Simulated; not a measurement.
# Band offsets of ZnSe against AlP

Offsets in eV, ZnSe less AlP, by the potential line-up in superlattices of n layers of AlP and m of ZnSe; lattices are PBE's; HSE06 edges stand on the PBE line-up; where a layer carries a field, the mean of both interfaces. Materials are held in the type named, stable or not.

Methods: PBE (plane waves to 420 eV, PAW); HSE06 (plane waves to 420 eV, PAW). Geometries and values that name no level are of the first. Spin–orbit coupling is left out; PBE gaps are too small against experiment. HSE06 ran on meshes of its own (5×3×3, 3×3×5); its edges and gaps are taken over the mesh and over extra points off it, mostly where PBE has its edges.

```
type and plane        in-plane lattice  n/m  interfaces  ΔEv PBE  ΔEc PBE  ΔEv HSE06  ΔEc HSE06
--------------------  ----------------  ---  ----------  -------  -------  ---------  ---------
(1) wurtzite (10-10)               AlP  4/4       plain    +0.09        –      -0.08          –
(2) wurtzite (10-10)              ZnSe  4/4       plain    -0.29        –      -0.47          –
(3) wurtzite (11-20)               AlP  7/7       plain    -0.02        –      -0.19          –
(4) wurtzite (11-20)              ZnSe  7/7       plain    -0.33        –      -0.51          –
```
